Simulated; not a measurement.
Functionals compared on a 2x1 cell of the clean (101) surface of anatase TiO2 (cut with top plane O), in the program (plane waves, PAW). The structure was relaxed with PBE; the other rows are single points on it. Cutoff 420 eV (500 eV for r2SCAN).

Host crystal: anatase TiO2, with a band gap (PBE, scalar-relativistic without spin-orbit coupling).

Slab: 36 atoms, 9.4 Å thick at the start (thin: gaps and levels are the slab's own); k 3x4x1, smearing 0.01 eV, dipole-corrected; 14 atoms held, the rest relaxed; start symmetry kept, larger cells not searched; no spin, no spin-orbit, no U. These notes are the PBE run's.

```csv
functional,gap of the slab on its k-mesh (eV),highest filled level below the top vacuum level (eV),rough cost of the single point
PBE,2.54,7.49,–
RPBE,2.58,7.35,very roughly 120 core-seconds
r2SCAN,2.90,7.85,roughly 4 core-minutes
```

The program is a first-principles code.
